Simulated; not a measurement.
What electrons 2.0×10^21 cm⁻³ does to GeSe

Base system: GeSe (space group Pnma, No. 62; a = 10.9614 Å, b = 3.8757 Å, c = 4.4321 Å; layered, stacked along the Cartesian x axis).

Now apply this change: 0.377 electrons added to each cell, a density of 2.0×10^21 cm⁻³, with a uniform compensating background at fixed cell and a 300 K Fermi–Dirac width.

Computed with PBE-D3(BJ) (PAW, no spin-orbit coupling). Γ-centred 5×12×11 mesh, Fermi–Dirac width 0.0259 eV.

The gap between the host's bands decreases by 0.078 eV to 0.66 eV. The undoped crystal's gap is indirect, Γ–Z (67 % along) → Γ–Z (17 % along), with the conduction band almost as low at Γ. The largest internal atomic displacement amounts to 0.030 Å and the Fermi level relative to the doped band's edge (positive inside the band; to 0.05 eV) is +0.40 eV.

Final structure:

```xyz
8
Lattice="10.9614 0.0000 0.0000 0.0000 3.8757 0.0000 0.0000 0.0000 4.4321" Properties=species:S:1:pos:R:3 pbc="T T T"
Ge     1.3216     0.9689     0.4999
Ge     4.1591     2.9068     2.7160
Ge     9.6399     2.9068     3.9322
Ge     6.8023     0.9689     1.7161
Se     9.3745     0.9689     2.2020
Se     7.0676     2.9068     4.4180
Se     1.5869     2.9068     2.2301
Se     3.8938     0.9689     0.0141
```
Cell charge -0.376578.

Carriers are added with a uniform compensating background; total energy and stress of such cells depend on the potential's zero and are not compared; many-body gap narrowing is missing at this level. Stability against distortions was not tested. The D3 term's C6 switches between coordination references near this geometry, which can add small steps to energies.
